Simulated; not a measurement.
```xyz
18
Lattice="4.3813 0.0000 0.0000 -2.1906 3.7943 0.0000 0.0000 0.0000 34.5931" Properties=species:S:1:pos:R:3 pbc="T T T"
Cd     0.0000     0.0000     0.1038
Se     0.0000     0.0000     2.7652
Cd     0.0000     2.5295     3.6740
Se     0.0000     2.5295     6.3467
Cd     2.1906     1.2648     7.2508
Se     2.1906     1.2648     9.9249
Cd     0.0000     0.0000    10.8240
Se     0.0000     0.0000    13.5028
Hg     0.0000     2.5295    14.4621
Te     0.0000     2.5295    17.3150
Hg     2.1906     1.2648    18.5399
Te     2.1906     1.2648    21.3603
Hg     0.0000     0.0000    22.5929
Te     0.0000     0.0000    25.4108
Hg     0.0000     2.5295    26.6452
Te     0.0000     2.5295    29.4615
Hg     2.1906     1.2648    30.6905
Te     2.1906     1.2648    33.5095
```

Levels used, each named beside its values: PBE (plane waves to 420 eV, PAW); r2SCAN (plane waves to 500 eV, PAW); HSE06 (plane waves to 420 eV, PAW); HSE06 with spin-orbit coupling (plane waves to 420 eV, PAW). Geometries and values that name no level are of the first. Values not marked SOC have no spin–orbit coupling. Its k-point mesh 9×9×1, Fermi–Dirac width 0.01 eV. HSE06 ran on meshes of its own (6×6×1); its edges and gaps are taken over the mesh and over extra points off it, mostly where PBE has its edges.

### Question
This cell holds two materials in layers. Name them, and give its gap.

### Answer
A (111) superlattice of 4 double layers of CdSe and 5 of HgTe (both in the zinc blende type), in-plane lattice that of CdSe; the cell holds Cd4Se4Hg5Te5 (CdSe held in this type, which need not be the stable form).
- strain of bulk HgTe held on this lattice, in plane and along the normal: -6.84 %, then +5.54 %
- PBE gap of the superlattice over the mesh and listed points off it: under 0.05 eV
- slope of the mean potential energy in CdSe: +1.9 MV/cm × e
- slope of the mean potential energy in HgTe: -1.0 MV/cm × e
- HSE06 gap of the superlattice over the mesh and listed points off it: under 0.05 eV
- r2SCAN gap of the superlattice over the mesh and listed points off it: under 0.05 eV
- HSE06+SOC gap of the superlattice over the mesh and listed points off it: 0.22 eV
